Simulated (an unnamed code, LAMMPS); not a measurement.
## Amorphous carbon, 1000 atoms, cooled at 50 K/ps under 3 GPa

Cell 21.08 × 21.08 × 21.08 Å, C1000, 1000 atoms. Prepared with LCBOP (C.lcbop) run with LAMMPS: heated to 4700 K at 1.8 g/cm3, cooled to 500 K at 50 K/ps under 3 GPa, released and minimised. 

Method: PBE, support functions at accuracy medium on the grid of 420 eV (PAW; the unnamed code).

Basis: localised support functions (accuracy medium) on a full density matrix. k-points: zone centre alone; occupations: Fermi-Dirac, 0.050 eV; spin polarisation not allowed. Scalar-relativistic, no spin-orbit coupling.

The relaxation was stopped after a set number of steps, with force components up to 2.431 eV/Å left.

```
Property                                                                                          Result
--------------------------------------------  ----------------------------------------------------------
energy over the perfect crystal(s), per atom                                               0.695 eV/atom
electronic character of the cell                                        no gap resolved at this smearing
coordination (neighbours within 1.674 Å)                       5.5 % 2-fold, 91.6 % 3-fold, 2.9 % 4-fold
C-C bonds, mean ± spread                                                                 1.445 ± 0.057 Å
bond angles, mean ± spread                                                                119.0° ± 11.5°
pressure                                                                                        2.70 GPa
cost of the final run                         around 100 core-minutes (rough), 18 SCF iterations, 17 GiB
```
